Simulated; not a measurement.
**What uniaxial strain ε_xx = +1.80 % does to MoTe2**

The parent structure is MoTe2 (space group P6_3/mmc, No. 194; a = 3.434 Å, c = 13.329 Å; layered, stacked along the Cartesian z axis). Axes: x lies along a and z along c of the hexagonal cell.

Modification: the cell is stretched by 1.80 % along x with no lateral relaxation, atoms relaxed at fixed cell.

Level of theory: PBEsol-D3(BJ) (PAW; 420 eV plane waves; no spin-orbit coupling). Settings: 11×11×3 k-points, 0.05 eV Fermi–Dirac smearing.

```csv
quantity,base,changed,shift
space group,P6_3/mmc (No. 194),Cmcm (No. 63),–
shortest interatomic distance,2.688 Å,2.688 Å,0.000 Å
energy relative to the base (free energy F),0 meV/atom,+3.4 meV/atom,+3.4 meV/atom
"pressure (mean of the normal stresses, compression positive)",0.00 GPa,-1.21 GPa,-1.21 GPa
band gap,0.33 eV,0.32 eV,-0.004 eV
gap character,–,"indirect, k = (0, 0.091, 0) in the run's primitive reciprocal basis → k = (0.182, 0.182, 0) in the run's primitive reciprocal basis",–
smallest direct gap,0.79 eV,0.88 eV,+0.09 eV
largest internal atomic displacement,–,0.013 Å,–
"stress (xx, yy, zz, yz, xz, xy; compression positive)",–,"(-2.58, -0.62, -0.43, 0.00, 0.00, 0.00) GPa",–
```

Cost of the whole job for the changed cell (relaxation, final SCF and bands): around 3 core-minutes (rough).

Spin-orbit coupling, missing from the scalar runs, can matter with Te. No phonon test of stability was made. Labels are those of the standard path for the cell's own space group.
